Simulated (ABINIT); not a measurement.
```yaml
crystal:
  lattice:
    - [5.52853, 0.00000, 0.00000]
    - [-2.76426, 4.78785, 0.00000]
    - [0.00000, 0.00000, 4.39709]
  atoms:
    - { symbol: Os, position: [0.16637, 0.33274, 0.25000] }
    - { symbol: Os, position: [0.83363, 0.66726, 0.75000] }
    - { symbol: Os, position: [0.83363, 0.16637, 0.75000] }
    - { symbol: Os, position: [0.16637, 0.83363, 0.25000] }
    - { symbol: Os, position: [0.66726, 0.83363, 0.25000] }
    - { symbol: Os, position: [0.33274, 0.16637, 0.75000] }
    - { symbol: W, position: [0.33333, 0.66667, 0.75000] }
    - { symbol: W, position: [0.66667, 0.33333, 0.25000] }
```

Method: PBEsol, PAW (JTH v2.0 PBE PAW, files made for PBE) (plane waves; ABINIT).

The set-up and first iterations of an ABINIT log for Os₃W (P6_3/mmc, 8 atoms in the cell):

```
 DATASET    1 : space group P6_3/m m c (#194); Bravais hP (primitive hexag.)

 DATASET    2 : space group P6_3/m m c (#194); Bravais hP (primitive hexag.)

 -outvars: echo values of preprocessed input variables --------
            acell      1.8897261329E+00  1.8897261329E+00  1.8897261329E+00 Bohr
             ecut      2.00000000E+01 Hartree
           enunit           2
           getden1          0
           getden2          1
             iscf1         17
             iscf2         -2
              ixc     -116133
           jdtset        1    2
           kptopt1          1
           kptopt2         -7
         kptrlatt        4    0    0      0    4    0      0    0    5
          kptrlen1     4.15464794E+01
          kptrlen2     3.00000000E+01
            natom           8
            nband1         48
            nband2         52
           nbdbuf1          0
           nbdbuf2          2
           ndtset           2
   [... lines left out ...]
                       6.6726000000E-01  8.3363000000E-01  2.5000000000E-01
                       3.3274000000E-01  1.6637000000E-01  7.5000000000E-01
                       3.3333333333E-01  6.6666666667E-01  7.5000000000E-01
                       6.6666666667E-01  3.3333333333E-01  2.5000000000E-01
            znucl       76.00000   74.00000

== DATASET  1 ==================================================================

 Real(R)+Recip(G) space primitive vectors, cartesian coordinates (Bohr,Bohr^-1):
 R(1)= 10.4474072  0.0000001  0.0000000  G(1)=  0.0957175  0.0552625  0.0000000
 R(2)= -5.2237037  9.0477199  0.0000000  G(2)= -0.0000000  0.1105251  0.0000000
 R(3)=  0.0000000  0.0000000  8.3092959  G(3)=  0.0000000  0.0000000  0.1203471
 Unit cell volume ucvol=  7.8543798E+02 bohr^3
 Angles (23,13,12)=  9.00000000E+01  9.00000000E+01  1.20000000E+02 degrees

 Coarse grid specifications (used for wave-functions):

 getcut: wavevector=  0.0000  0.0000  0.0000  ngfft=  45  45  36
         ecut(hartree)=     20.000   => boxcut(ratio)=   2.09201

 Fine grid specifications (used for densities):

 getcut: wavevector=  0.0000  0.0000  0.0000  ngfft=  60  60  48
         ecut(hartree)=     40.000   => boxcut(ratio)=   2.01719

   2.20277422E+04                                ecore*ucvol(ha*bohr**3)

_setup2: Arith. and geom. avg. npw (full set) are    3354.363    3354.339
--- !BeginCycle
solver: {iscf: 17, nstep: 60, nline: 4, wfoptalg: 10, }
tolerances: {tolvrs: 1.00E-10, }
...

     iter   Etot(hartree)      deltaE(h)  residm     nres2
 ETOT  1  -226.64749586435    -2.266E+02 4.894E+00 4.405E+01
 ETOT  2  -233.34096995680    -6.693E+00 3.039E-02 5.331E+01
 ETOT  3  -233.10250568856     2.385E-01 2.340E-02 8.761E+00
 ETOT  4  -233.07353234812     2.897E-02 1.154E-02 1.224E+00
 ETOT  5  -233.07368010099    -1.478E-04 2.842E-03 1.297E-01
```

How does the run end?

The self-consistent stage (dataset 1) converges in 13 steps. The band-structure stage at fixed density (dataset 2) narrowly misses its tolerance: at k-point 38 the largest wavefunction residual is still 2.2e-12 after 60 iterations, against the 1e-12 asked for (tolwfr). The bands are written all the same, but the run counts as not fully converged. The log goes on:

```
   [... 4 lines left out ...]
 ETOT 10  -233.07378848206     4.126E-08 3.819E-04 1.598E-07
 ETOT 11  -233.07378848536    -3.298E-09 3.604E-04 2.074E-08
 ETOT 12  -233.07378848549    -1.373E-10 2.635E-04 3.379E-09
 ETOT 13  -233.07378848552    -2.348E-11 2.617E-04 8.057E-11
 At SCF step   13       nres2   =  8.06E-11 < tolvrs=  1.00E-10 =>converged.

 Cartesian components of stress tensor (hartree/bohr^3)
  sigma(1 1)=  1.60304589E-04  sigma(3 2)=  0.00000000E+00
  sigma(2 2)=  1.60304589E-04  sigma(3 1)=  0.00000000E+00
  sigma(3 3)=  2.50829011E-04  sigma(2 1)= -1.00748906E-13

 ----iterations are completed or convergence reached----

 reduced coordinates (array xred) for    8 atoms
       0.166370000000      0.332740000000      0.250000000000
       0.833630000000      0.667260000000      0.750000000000
       0.833630000000      0.166370000000      0.750000000000
       0.166370000000      0.833630000000      0.250000000000
       0.667260000000      0.833630000000      0.250000000000
       0.332740000000      0.166370000000      0.750000000000
       0.333333333333      0.666666666667      0.750000000000
       0.666666666667      0.333333333333      0.250000000000
 cartesian forces (eV/Angstrom) at end:
   [... lines left out ...]
 Fermi (or HOMO) energy (hartree) =   0.33656   Average Vxc (hartree)=  -0.49950
 Fermi (or HOMO) energy (eV) =   9.15819   Average Vxc (eV)= -13.59218
total_energy        : -2.33073783234597E+02
-Cartesian components of stress tensor (GPa)         [Pressure= -5.6041E+00 GPa]
 Unit cell volume ucvol=  7.8543798E+02 bohr^3
 scprqt:  WARNING -
   [... lines left out ...]
       0.166370000000      0.332740000000      0.250000000000
       0.833630000000      0.667260000000      0.750000000000
       0.833630000000      0.166370000000      0.750000000000
       0.166370000000      0.833630000000      0.250000000000
       0.667260000000      0.833630000000      0.250000000000
       0.332740000000      0.166370000000      0.750000000000
       0.333333333333      0.666666666667      0.750000000000
       0.666666666667      0.333333333333      0.250000000000

 Calculation completed.
```

The starting cell comes from a database of computed structures (which also holds hypothetical and non-ambient phases and stackings), without a prior relaxation at this level. The potentials were made for another functional than the one used.

The run was DFT, PBEsol, plane waves, PAW (JTH v2.0 PBE PAW, files made for PBE). Main settings of its input:

- pseudos = [Os.GGA_PBE-JTH.xml, W.GGA_PBE-JTH.xml]
- ecut = 40 Ry
- pawecutdg = 80 Ry
- pawxcdev = 0
- ixc = -116133
- occopt = 3
- tsmear = 0.00367493 Ha
- ngkpt = 4 4 5
- nshiftk = 1
- shiftk = 0 0 0
- potentials = JTH v2.0 PBE PAW
- nband = 48
